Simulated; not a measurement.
# 1T (CdI2-type) CoBr2

These are PBE-D4 (PAW) values and carry that method's errors.

Numerical settings: plane-wave cutoff 500 eV, spin-polarised with parallel moments, scalar-relativistic PAW data made under PBE.

Cell: relaxed at this level.

| Quantity | Value |
|---|---|
| volume per atom | 23.95 Å³/atom |
| equilibrium lattice constant a | 3.692 Å |
| lattice parameter c | 6.084 Å |

Note: the magnetic order was assumed, not searched for or taken from measurement.

The computed numbers hold no vibrational or temperature effects.

The program is a first-principles code.
